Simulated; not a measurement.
# Rh: response to strain

Start from Rh in the fcc (Cu type) structure (space group Fm-3m, No. 225; a = 3.832 Å; relaxed with 0.1 eV smearing). Axes: x, y, z lie along the cube axes.

Strains are applied to the cell and any free atomic positions relax; under biaxial strain the out-of-plane vector relaxes too.

All numbers come from PBE, without spin-orbit coupling.

Notes on the quantities. pressure: mean of the normal stresses, compression positive.

| variant | shortest interatomic distance | pressure |
|---|---|---|
| base | 271.0 pm | 0.0 GPa |
| biaxial strain +2.53 %, plane normal [001], relaxed out of plane | 271.5 pm | -6.2 GPa |
| biaxial strain −1.10 %, plane normal [110], relaxed out of plane | 268.0 pm | 4.1 GPa |
| isotropic strain −1.48 % | 267.0 pm | 12.8 GPa |
| isotropic strain −0.79 % | 268.8 pm | 6.4 GPa |
| isotropic strain +1.13 % | 274.0 pm | -7.9 GPa |
| isotropic strain +4.03 % | 281.9 pm | -22.1 GPa |
| uniaxial strain ε_zz = −2.01 % | 268.3 pm | 5.5 GPa |
| tensor shear ε_yz = +0.42 % | 269.8 pm | 0.0 GPa |
| tensor shear ε_xy = +0.27 % | ? | 0.0 GPa |

Q: Complete the table.

A: 
- tensor shear ε_xy = +0.27 %, shortest interatomic distance: 270.2 pm

No phonon test of stability was made. The final runs are not spin-polarised. Rh lies near a magnetic instability that expansion can trigger; it was not tested.
